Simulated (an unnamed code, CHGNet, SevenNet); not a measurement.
## ZrAu2 (I4/mmm, No. 139; cell taken from a computed entry): volume per atom by level of theory

No measured value is used here.

```json
[
 {"level (code)": "CHGNet 0.3.0", "value (Å³/atom)": "19.38"},
 {"level (code)": "SevenNet-0", "value (Å³/atom)": "19.25"},
 {"level (code)": "SevenNet-l3i5", "value (Å³/atom)": "19.30"},
 {"level (code)": "LDA (unnamed code)", "value (Å³/atom)": "[?]"},
 {"level (code)": "PBE (unnamed code)", "value (Å³/atom)": "19.08"},
 {"level (code)": "PBEsol (unnamed code)", "value (Å³/atom)": "[?]"}
]
```

### Question
What belongs in the gaps?

### Answer

- LDA (unnamed code), value (Å³/atom): 17.85
- PBEsol (unnamed code), value (Å³/atom): 18.27

Density-functional levels without +SOC have no spin–orbit coupling. CHGNet 0.3.0, SevenNet-0, SevenNet-l3i5, LDA, PBE, PBEsol: the relaxation could not lower the start's symmetry, so the cell can be a saddle point above a distorted one. The unnamed code's density-functional and Hartree–Fock values are scalar-relativistic unless marked +SOC, with PAW data made under PBE.

Machine-learned potentials (CHGNet 0.3.0, SevenNet-0, SevenNet-l3i5) are trained on DFT data: a solid inside that data is no test of them.
